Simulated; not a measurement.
```xyz
68
Lattice="4.2084 -0.0009 0.2273 4.2075 11.9190 0.2968 4.3506 5.6259 29.6610" Properties=species:S:1:pos:R:3 pbc="T T T"
In     8.1944    12.7501     4.3734
In     3.9830     6.7517     4.0927
In     6.2046     3.3728     2.4452
In     6.1943     9.6191     2.3787
In     7.9339    12.6897     8.5945
In     3.7254     6.7359     8.3501
In     5.9571     3.7820     6.3252
In     5.9569     9.7014     6.4082
In     7.6629    12.6668    12.8332
In     3.4731     6.7338    12.5611
In     5.7046     3.7184    10.5172
In     5.6952     9.7216    10.5989
In     7.4355    12.2722    16.5633
In     2.9894     5.3540    17.6915
In     5.3933     3.8524    14.7275
In     5.4548     9.4870    14.8019
P      4.1248     2.0838     1.8378
P      4.1122     8.1947     1.8435
P      6.0906     5.2655     4.1611
P      6.0845    11.2420     4.3168
P      3.8538     2.2856     6.1972
P      3.8573     8.2168     6.2081
P      5.8318     5.2464     8.4179
P      5.8299    11.2046     8.4704
P      7.8073    14.1451    10.7003
P      3.5942     8.2330    10.4316
P      5.5813     5.2352    12.5515
P      5.5623    11.1443    12.7324
P      7.5048    14.2549    14.9293
P      3.3548     7.9857    14.7698
P      5.1725     5.7997    16.4347
P      5.3120    10.9844    16.8892
K      4.9299     7.1420    20.1027
K      9.0769    10.8443    20.1905
K      9.1118    15.0204    20.1821
Nb     6.8130     5.0316    22.1960
Nb     6.8395     9.0305    22.1248
Nb     6.8257    12.9797    21.7653
O      7.1136     5.1211    19.9014
O      7.1210     8.9419    20.3108
O      7.0874    12.9571    19.9600
O      7.0300     6.9654    22.2076
O      7.0259    11.0320    22.1284
O     11.2575    14.9608    22.2149
O      4.9691     5.0152    21.9449
O      9.1686     8.9996    22.3490
O      9.1601    12.9901    22.0685
K      4.6792     7.0280    24.0843
K      8.8880    10.9733    24.1826
K      8.8696    14.9525    24.1785
Nb     6.5957     5.0262    26.3094
Nb     6.6142     9.0066    26.2652
Nb     6.5966    12.9657    25.8883
O      6.8735     4.8686    24.0709
O      6.9465     9.0768    24.2633
O      6.8254    13.0123    24.0956
O      6.7955     6.9551    26.1576
O      6.8268    11.1059    26.4014
O     11.0339    14.8113    26.6490
O      4.7422     4.9542    26.0543
O      8.9661     9.0241    26.3386
O      8.9380    12.9601    26.3384
K      4.4410     7.0025    28.1187
K      8.7057    10.8584    28.3899
K      8.7092    14.9898    28.2941
O      6.6557     4.9541    28.1411
O      6.7251     8.9745    28.1420
O      8.5374    12.9481    30.2347
```

The first 32 atoms are the substrate (InP-zb), the rest the film (KNbO3-t).

These are PBE (plane waves to 420 eV, PAW) values and carry that method's errors. Spin–orbit coupling is left out; PBE gaps are too small against experiment. Its k-point mesh 6×2×1, Fermi–Dirac width 0.05 eV.

Q: Describe the contacts at the interfaces and the electronic state of the stack.

A: A periodic stack without vacuum, tetragonal KNbO3 (1 0 0) on zinc-blende InP (1 1 0) (film strained to the substrate, started from cuts of the bulks and a machine-learned relaxation; metallic at this level, with no gap by band count; slabs In16P16 and K9Nb6O21, which can lie off the formulas): substrate slab In16P16, film K9Nb6O21, surface cells [[0, -1], [2, -1]] and [[0, -1], [3, -1]], film strained by -0.5 and -0.1 %, outermost planes InP/InP and KO/KO as cut, which need not be the usual terminations and can put a slab off its formula.
The interface area is 50.2 Å² and the period is 29.35 Å. The heights between the nearest atoms of the two slabs at the two interfaces is 1.99 and 1.27 Å, the In–K contacts across the interfaces within 1.22 times the sum of covalent radii is 5, mean 3.76 Å and the K–P contacts across the interfaces within 1.22 times the sum of covalent radii comes out as 3, mean 3.26 Å. The In–O contacts across the interfaces within 1.22 times the sum of covalent radii is 1, mean 2.00 Å. The O–P contacts across the interfaces within 1.22 times the sum of covalent radii is 1, mean 1.54 Å and the spin-polarised check at this geometry is falls back to no moment. The slope of the mean potential energy in the substrate is +8.0 MV/cm × e.
